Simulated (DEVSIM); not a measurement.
Structure: TiN/La2O3/SiO2/p-Si capacitor, at 300 K.

```
layer (left to right)  material  thickness (nm)  Na (cm⁻³)
---------------------  --------  --------------  ---------
1                         La2O3            7.90          -
2                          SiO2           0.930          -
3                            Si             650     7.9e17
```

Metal gate on the left, work function 4.7 eV. Fixed charge at the semiconductor interface 4.6e10 cm⁻² (in units of +e); interface traps 1.4e12 cm⁻² eV⁻¹, uniform in energy, neutral level at 0.5 of the gap above the valence band.

Constants are typed, rounded textbook-type inputs, not results; the design itself was drawn at random and stands for no fabricated device. Values at 300 K; Nc and Nv go as T^1.5, mobilities as T to minus their exponent, the gap by Varshni's rule with the affinity fixed.

| parameter | La2O3 | SiO2 | Si |
|---|---|---|---|
| gap (eV) | 5.8 | 9 | 1.124 |
| affinity (eV) | 1.8 | 0.9 | 4.05 |
| permittivity | 27 | 3.9 | 11.7 |
| Nc (cm⁻³) | - | - | 2.86e19 |
| Nv (cm⁻³) | - | - | 3.1e19 |
| Varshni α (eV/K) | - | - | 0.000473 |
| Varshni β (K) | - | - | 636 |

Model (solved in DEVSIM): 1D Poisson equation in equilibrium, Boltzmann statistics, complete ionisation; no quantum confinement or tunnelling. Metal contacts follow the ideal Schottky-Mott rule: no Fermi-level pinning, no interface dipoles.

The temperature was swept, all else fixed.

```json
[
 {"temperature (K)": "250", "threshold voltage (band bending 2φF) (V)": "0.94", "flat-band voltage (V)": "-0.48", "minimum of the low-frequency capacitance (μF/cm²)": "0.386"},
 {"temperature (K)": "300", "threshold voltage (band bending 2φF) (V)": "0.91", "flat-band voltage (V)": "-0.45", "minimum of the low-frequency capacitance (μF/cm²)": "0.395"},
 {"temperature (K)": "350", "threshold voltage (band bending 2φF) (V)": "0.88", "flat-band voltage (V)": "-0.41", "minimum of the low-frequency capacitance (μF/cm²)": "0.403"},
 {"temperature (K)": "400", "threshold voltage (band bending 2φF) (V)": "0.84", "flat-band voltage (V)": "-0.36", "minimum of the low-frequency capacitance (μF/cm²)": "0.415"},
 {"temperature (K)": "450", "threshold voltage (band bending 2φF) (V)": "(withheld)", "flat-band voltage (V)": "-0.32", "minimum of the low-frequency capacitance (μF/cm²)": "(withheld)"},
 {"temperature (K)": "500", "threshold voltage (band bending 2φF) (V)": "0.76", "flat-band voltage (V)": "-0.27", "minimum of the low-frequency capacitance (μF/cm²)": "0.442"}
]
```

**Question.** What belongs in the gaps?

**Answer.** 
- 450, threshold voltage (band bending 2φF) (V): 0.80
- 450, minimum of the low-frequency capacitance (μF/cm²): 0.426
